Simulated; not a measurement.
A run: P with a change (biaxial strain −3.48 %, plane normal [001]); r2SCAN+rVV10, PAW, 500 eV (scalar-relativistic without spin-orbit coupling).

Input:

Input:
```yaml
crystal:
  lattice:
    - [3.1872491827, 0, 0]
    - [1.5936245914, 5.1593604197, 0]
    - [0, 0, 4.5443809071]
  atoms:
    - { symbol: P, position: [0.4009240252, 0.1981519496, 0.5851001329] }
    - { symbol: P, position: [0.5990759748, 0.8018480504, 0.4148998671] }
    - { symbol: P, position: [0.9009240252, 0.1981519496, 0.9148998671] }
    - { symbol: P, position: [0.0990759748, 0.8018480504, 0.0851001329] }
basis: { ecutwfc: 500, ecutrho_ratio: 4, xc_grid: 4, fft_grid_basis: typed }
kpoints: { mp_grid: { grid: [10, 10, 8] } }
hamiltonian:
  xc: r2scan
  dispersion: rvv10
  pseudopotentials: { kind: paw }
scf: { occupations: { method: fermi_dirac, width: 0.05 } }
relax: { f_tol: 0.005, max_steps: 50, cell: { stress_tol: 0.01, fix: [a, b, gamma] } }
output: { forces: true, stress: true }
checkpoint: { write: state.ck, write_every: 1000 }
```

Output (explanatory and most iteration lines left out):

```
Relaxation: its limit of steps is 50 (relax.max_steps)
Pseudopotential: P, paw, valence charge 5
Crystal: 4 atoms, lattice volume = 74.729 Å³
Basis set: ecut = 500 eV, 1891 PW (Γ), exchange–correlation on 96×160×144 points (64 copies of the dense FFT grid, shifted against one another)
Bands: 14, of which v1, the nominal top of the filled ones, is band 10 counted from 1 (9 counted from 0)
Symmetry: 8 space group operations
Space group: Cmce (ITA 64), of the structure as read, at distance tolerance 4.2e-5 Å
k-points: 155 of 800
Functional: x = r2scan, c = r2scan + rvv10(b = 11.95, C = 0.0093); τ floored in thin density (d = 2e-4 eV/Å³)
SCF iter   1: F=—  HF=-3034.512112 eV  |F-HF|=—  |Δ(HF+E_count)|=         —  Δρ=4.45e-3  dr2=1.75e-2  dr2_τ=4.08e-2  ethr=1.77e-3  ⟨swp⟩=7.6  Hψ=16424  notcnv=0
SCF iter   2: F=—  HF=-3034.551532 eV  |F-HF|=—  |Δ(HF+E_count)|=   3.94e-2  Δρ=2.89e-3  dr2=6.59e-3  dr2_τ=1.10e-4  ethr=8.75e-5  ⟨swp⟩=2.9  Hψ=5919  notcnv=0
SCF 1 converged in 7 iterations: F = -3034.550521 eV  dr2 = 6.37e-9
relax step   1: F+E_penalty+E_count = -3034.55052065 eV  Δ(F+E_penalty+E_count) = +0.000e0 eV  max|allowed force component| = 6.099e-1 eV/Å  Δτ_max = 0.0000 Å  P = +5.300 GPa  Ω = 74.729 Å³  fix = [a, b, gamma]  reactions: a +7.398, b +7.772 GPa; gamma +0.115 GPa/rad  (7 SCF iters, dr2 threshold 1.00e-7 eV, accepted)
[... steps on the carried basis left out ...]
relax step   5: F+E_penalty+E_count = -3034.59021515 eV  Δ(F+E_penalty+E_count) = -6.494e-5 eV  max|allowed force component| = 7.958e-4 eV/Å  Δτ_max = 0.0009 Å  P = +3.319 GPa  Ω = 75.017 Å³  energy of the carried Pulay correction = -3.199e-5 eV  fix = [a, b, gamma]  reactions: a +7.009, b +2.944 GPa; gamma -1.256 GPa/rad  (3 SCF iters, dr2 threshold 5.17e-8 eV, accepted)
Crystal: 4 atoms, lattice volume = 75.017 Å³
SCF iter   1: F=—  HF=-3034.590247 eV  |F-HF|=—  |Δ(HF+E_count)|=         —  Δρ=8.09e-6  dr2=3.31e-8  dr2_τ=1.12e-8  ethr=1.00e-6  ⟨swp⟩=4.1  Hψ=23468  notcnv=0
SCF iter   2: F=—  HF=-3034.590247 eV  |F-HF|=—  |Δ(HF+E_count)|=   4.76e-8  Δρ=4.44e-6  dr2=1.00e-8  dr2_τ=1.89e-9  ethr=1.65e-10  ⟨swp⟩=4.0  Hψ=5590  notcnv=0
SCF 6 converged in 5 iterations: F = -3034.590247 eV  dr2 = 1.48e-12
SCF converged after 5 iterations
Free energy (F): -3034.590247 eV
Internal energy: -3034.588716 eV  (E = F + TS)
E sigma→0 (E₀):  -3034.589481 eV
Entropy (-TS):   -0.001532 eV (-0.383 meV/atom)
Fermi energy:    7.935027 eV
--- Forces (eV/Å), atoms counted from 1 ---
  atom   1  P      0.00000000     0.00042691    -0.00087456
  atom   2  P     -0.00000000    -0.00042691     0.00087456
  atom   3  P      0.00000000     0.00042691     0.00087456
  atom   4  P     -0.00000000    -0.00042691    -0.00087456
--- Stress (GPa, compression-positive) ---
        7.619687      -0.000000       0.000000
       -0.000000       2.333167       0.000000
        0.000000       0.000000       0.002058
  P = ⅓ Tr σ = 3.3183 GPa (33.183 kbar)
--- Relaxed structure (5 steps of the walk, 5 accepted, 1 SCFs on fresh bases) ---
  cell:  # Å, volume = 75.0168 Å³
    - [3.1872491827, -1.5443997721560716e-11, 0.0]
    - [1.593624591375, 5.159360419692278, 0.0]
    - [0.0, 0.0, 4.561907681572263]
  atoms:
    - { symbol: P, position: [0.397843969075246, 0.20431206184950795, 0.5863051293683562] }
    - { symbol: P, position: [0.6021560309247538, 0.7956879381504919, 0.41369487063164384] }
    - { symbol: P, position: [0.8978439690752458, 0.20431206184950798, 0.9136948706316438] }
    - { symbol: P, position: [0.10215603092475395, 0.7956879381504919, 0.08630512936835617] }
```

No symmetry-breaking start was tried, so stability is untested.
